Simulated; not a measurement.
```
CELL_PARAMETERS angstrom
      5.55028    -0.02005     0.00142
     -0.03058     9.54214    -0.14254
      0.00343    -0.07019     5.03811
ATOMIC_POSITIONS crystal
  Zr 0.52955 0.38699 0.30709
  Ti 0.57824 0.87272 0.28748
  Zr 0.96569 0.38326 0.81140
  Ti 0.92676 0.87224 0.78896
  Zr 0.44108 0.11607 0.81937
  Ti 0.43182 0.63248 0.77090
  Ti 0.05346 0.12235 0.32165
  Ti 0.07449 0.63400 0.27334
  O  0.85098 0.50197 0.13991
  O  0.86099 0.98902 0.11805
  O  0.65505 0.50004 0.63877
  O  0.64316 0.97390 0.61400
  O  0.12332 0.00675 0.63611
  O  0.17263 0.51008 0.55947
  O  0.36392 0.00020 0.15543
  O  0.32730 0.50953 0.05631
  O  0.33666 0.23600 0.50181
  O  0.38307 0.73428 0.44310
  O  0.14417 0.23128 0.01767
  O  0.12727 0.73916 0.94338
  O  0.64747 0.27079 0.98086
  O  0.62996 0.76183 0.95238
  O  0.85021 0.25319 0.48114
  O  0.88273 0.76187 0.45342
```

All values below come from PBE (plane waves to 420 eV, PAW). Spin–orbit coupling is left out; the runs are not spin-polarised; PBE gaps are too small against experiment. Its k-point mesh 4×2×4, Fermi–Dirac width 0.01 eV.

Question: Give the composition and order of this alloy cell, and its volume, bond lengths and gap.

Answer: A 24-atom cell of (Zr,Ti)O2 started in the polar orthorhombic (Pca2_1) structure, site fractions Zr 0.375, Ti 0.625, short-range order +0.20 among the nearest mixed sites of the first mixed sublattice (0 is random, a negative value favours unlike neighbours), space group P1 at the end.
```
Item                                                                                                                                                                                                                                 Value
--------------------------------------------------------  --------------------------------------------------------------------------------------------------------------------------------------------------------------------------------
volume per atom                                                                                                                                                                                                                   11.12 Å³
O–Ti bonds (within 1.22 times the sum of covalent radii)                                                                                                                                      1.992 Å on average, from 1.843 to 2.236 (30)
O–Zr bonds (within 1.22 times the sum of covalent radii)                                                                                                                                      2.221 Å on average, from 2.016 to 2.925 (21)
check of the structure type                               not passed: over a tenth of the atoms count other neighbours than the ideal type within 1.2 times their shortest bond (scaled by covalent radii), so no mixing enthalpy is given
PBE gap over the mesh and listed points off it                                                                                                                                                                                     3.01 eV
```
